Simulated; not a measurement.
## MgSe, response to strain

The parent structure is MgSe in the rock salt structure (space group Fm-3m, No. 225).

```xyz
2
Lattice="0.0000 2.7362 2.7362 2.7362 0.0000 2.7362 2.7362 2.7362 0.0000" Properties=species:S:1:pos:R:3 pbc="T T T"
Mg     0.0000     0.0000     0.0000
Se     2.7362     2.7362     2.7362
```

Cartesian axes are those of the cell as printed.

Strains are applied to the cell and any free atomic positions relax.

Method: r2SCAN, PAW, 500 eV (no SOC).

Notes on the quantities. pressure: mean of the normal stresses, compression positive; energy relative to the base: free energy F.

```tsv
variant	pressure	band gap	energy relative to the base	smallest direct gap
base	-0.01 GPa	2.48 eV	0 meV/atom	3.44 eV
tensor shear ε_xy = +1.71 %	0.01 GPa	2.27 eV	+3.6 meV/atom	3.25 eV
tensor shear ε_xy = +0.86 %	0.00 GPa	2.38 eV	+0.9 meV/atom	3.35 eV
tensor shear ε_xy = +2.00 %	0.02 GPa	2.23 eV	+5.0 meV/atom	3.21 eV
tensor shear ε_xy = +0.29 %	-0.01 GPa	2.45 eV	+0.1 meV/atom	?
tensor shear ε_xy = +0.57 %	-0.01 GPa	2.42 eV	+0.4 meV/atom	3.38 eV
tensor shear ε_xy = +1.43 %	0.01 GPa	2.31 eV	+2.5 meV/atom	?
tensor shear ε_xy = +1.14 %	0.00 GPa	2.35 eV	+1.6 meV/atom	3.32 eV
```

**Question.** Some entries are withheld; estimate them.

**Answer.** 
- tensor shear ε_xy = +0.29 %, smallest direct gap: 3.41 eV
- tensor shear ε_xy = +1.43 %, smallest direct gap: 3.28 eV

Stability against distortions was not tested.
